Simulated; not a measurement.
The starting structures come from a database of crystals and need not be the phases stable at ambient conditions.

By PBEsol, the system below comes out a metal.

Number of open channels of spin up (imposed ferromagnetic order) at the Fermi level over the two-dimensional zone of SrRuO3 (I4/mcm, not sure to be the ambient phase, 10 atoms a cell, 12.2 Å³ an atom, -4 GPa at this level), current along the normal of (100), in fractions of the in-plane reciprocal vectors; no spin-orbit coupling.

These are PBEsol (plane waves, PAW) values and carry that method's errors.

```
|000000066666000000|
|000006666666660000|
|000666666666666600|
|666666666666666666|
|666366669996666366|
|666666999999966666|
|666366669996666366|
|666666666666666666|
|000666666666666600|
|000006666666660000|
|000000066666000000|
|000000000000000000|
```
Scale: ten equal steps from 0 (start of '0') to 3 (end of '9'), in the order '0123456789'; x runs from -0.500 to 0.444, y from -0.500 (bottom) to 0.417 (top).

Question: The cell's area is 44.11 Å². Estimate the mean number of channels and the conductance per area of one spin.

Answer: Mean 1.38 channels, 33 % of the zone closed; G/A = 3.874 × 10⁻⁵ S × 1.38 / 44.11 Å² = 0.12 × 10¹⁵ S/m².
